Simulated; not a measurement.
Electronic density of states of amorphous Si30N40Mo, density 3.09 g/cm³, on a 2×2×2 Γ-centred mesh with a Gaussian width of 0.1 eV; energies count from the Fermi level, whose place inside the gap is arbitrary. Cell and mesh are small, so fine structure isn't converged. Level of theory: PBE, scalar-relativistic without spin-orbit coupling (plane waves to 420 eV, PAW). Sampling: a 2×2×2 Γ-centred mesh; Fermi-Dirac width 0.02 eV; no spin polarisation. The usual formal charges leave 6 electrons over, so the level spacing at the Fermi energy parts defect or band states and needn't be the band gap. At PBE narrow, nearly flat levels stand on both sides of the Fermi energy, set apart from the broad bands below and above, so the spacing between them is one of defect-like states.

Preparation: random packing, a CHGNet melt and quench, and a DFT relaxation. N atoms were pushed apart under 1.9 Å during the dynamics, to hinder bonds among them. The hot cell started wider than the set density and was brought back towards it in steps. It is the lowest in DFT energy of 2 quenches. It is a model cell: composition and starting density were chosen by hand, and all elements were melted together. No dispersion term was used. Its density started from a set value of 3.09 and ended at 3.09 g/cm³. The simulated quench (nominally 380 K/ps over its main leg) is rapid and tends to freeze in more defects than a deposited or slowly cooled glass has. A cell of this size samples the disorder only roughly. The volume was free in the relaxation, at fixed shape. Stress components on the final sampling reach 5.3 GPa. On a 2×2×2 Γ-centred mesh force components of up to 0.17 eV/Å stay, since the relaxation ran on the zone centre alone.

| E - EF (eV) | states/(eV atom) |
|---|---|
| -12.00 | 0.00 |
| -11.90 | 0.00 |
| -11.80 | 0.00 |
| -11.70 | 0.00 |
| -11.60 | 0.00 |
| -11.50 | 0.00 |
| -11.40 | 0.00 |
| -11.30 | 0.00 |
| -11.20 | 0.00 |
| -11.10 | 0.00 |
| -11.00 | 0.00 |
| -10.90 | 0.00 |
| -10.80 | 0.03 |
| -10.70 | 0.08 |
| -10.60 | 0.08 |
| -10.50 | 0.14 |
| -10.40 | 0.17 |
| -10.30 | 0.16 |
| -10.20 | 0.20 |
| -10.10 | 0.23 |
| -10.00 | 0.27 |
| -9.90 | 0.26 |
| -9.80 | 0.24 |
| -9.70 | 0.21 |
| -9.60 | 0.21 |
| -9.50 | 0.23 |
| -9.40 | 0.25 |
| -9.30 | 0.26 |
| -9.20 | 0.25 |
| -9.10 | 0.26 |
| -9.00 | 0.25 |
| -8.90 | 0.27 |
| -8.80 | 0.26 |
| -8.70 | 0.25 |
| -8.60 | 0.24 |
| -8.50 | 0.27 |
| -8.40 | 0.23 |
| -8.30 | 0.21 |
| -8.20 | 0.20 |
| -8.10 | 0.23 |
| -8.00 | 0.27 |
| -7.90 | 0.28 |
| -7.80 | 0.26 |
| -7.70 | 0.26 |
| -7.60 | 0.33 |
| -7.50 | 0.34 |
| -7.40 | 0.33 |
| -7.30 | 0.34 |
| -7.20 | 0.35 |
| -7.10 | 0.35 |
| -7.00 | 0.36 |
| -6.90 | 0.36 |
| -6.80 | 0.35 |
| -6.70 | 0.35 |
| -6.60 | 0.40 |
| -6.50 | 0.42 |
| -6.40 | 0.41 |
| -6.30 | 0.42 |
| -6.20 | 0.44 |
| -6.10 | 0.41 |
| -6.00 | 0.42 |
| -5.90 | 0.47 |
| -5.80 | 0.47 |
| -5.70 | 0.44 |
| -5.60 | 0.45 |
| -5.50 | 0.47 |
| -5.40 | 0.50 |
| -5.30 | 0.50 |
| -5.20 | 0.47 |
| -5.10 | 0.49 |
| -5.00 | 0.46 |
| -4.90 | 0.41 |
| -4.80 | 0.44 |
| -4.70 | 0.50 |
| -4.60 | 0.47 |
| -4.50 | 0.42 |
| -4.40 | 0.46 |
| -4.30 | 0.46 |
| -4.20 | 0.43 |
| -4.10 | 0.38 |
| -4.00 | 0.37 |
| -3.90 | 0.38 |
| -3.80 | 0.41 |
| -3.70 | 0.43 |
| -3.60 | 0.46 |
| -3.50 | 0.48 |
| -3.40 | 0.49 |
| -3.30 | 0.44 |
| -3.20 | 0.41 |
| -3.10 | 0.42 |
| -3.00 | 0.38 |
| -2.90 | 0.41 |
| -2.80 | 0.46 |
| -2.70 | 0.42 |
| -2.60 | 0.39 |
| -2.50 | 0.44 |
| -2.40 | 0.45 |
| -2.30 | 0.43 |
| -2.20 | 0.41 |
| -2.10 | 0.41 |
| -2.00 | 0.46 |
| -1.90 | 0.49 |
| -1.80 | 0.41 |
| -1.70 | 0.31 |
| -1.60 | 0.34 |
| -1.50 | 0.33 |
| -1.40 | 0.27 |
| -1.30 | 0.32 |
| -1.20 | 0.31 |
| -1.10 | 0.20 |
| -1.00 | 0.08 |
| -0.90 | 0.02 |
| -0.80 | 0.08 |
| -0.70 | 0.14 |
| -0.60 | 0.06 |
| -0.50 | 0.07 |
| -0.40 | 0.14 |
| -0.30 | 0.06 |
| -0.20 | 0.00 |
| -0.10 | 0.00 |
| 0.00 | 0.00 |
| 0.10 | 0.00 |
| 0.20 | 0.00 |
| 0.30 | 0.06 |
| 0.40 | 0.14 |
| 0.50 | 0.07 |
| 0.60 | 0.01 |
| 0.70 | 0.00 |
| 0.80 | 0.00 |
| 0.90 | 0.00 |
| 1.00 | 0.00 |
| 1.10 | 0.00 |
| 1.20 | 0.01 |
| 1.30 | 0.05 |
| 1.40 | 0.11 |
| 1.50 | 0.09 |
| 1.60 | 0.08 |
| 1.70 | 0.14 |
| 1.80 | 0.08 |
| 1.90 | 0.05 |
| 2.00 | 0.11 |
| 2.10 | 0.10 |
| 2.20 | 0.03 |
| 2.30 | 0.03 |
| 2.40 | 0.10 |
| 2.50 | 0.20 |
| 2.60 | 0.21 |
| 2.70 | 0.16 |
| 2.80 | 0.19 |
| 2.90 | 0.20 |
| 3.00 | 0.23 |
| 3.10 | 0.25 |
| 3.20 | 0.20 |
| 3.30 | 0.21 |
| 3.40 | 0.29 |
| 3.50 | 0.31 |
| 3.60 | 0.34 |
| 3.70 | 0.31 |
| 3.80 | 0.29 |
| 3.90 | 0.36 |
| 4.00 | 0.35 |
| 4.10 | 0.35 |
| 4.20 | 0.35 |
| 4.30 | 0.34 |
| 4.40 | 0.34 |
| 4.50 | 0.37 |

The level spacing at the Fermi energy on this mesh is 0.77 eV; the broadening fills part of it in the curve.
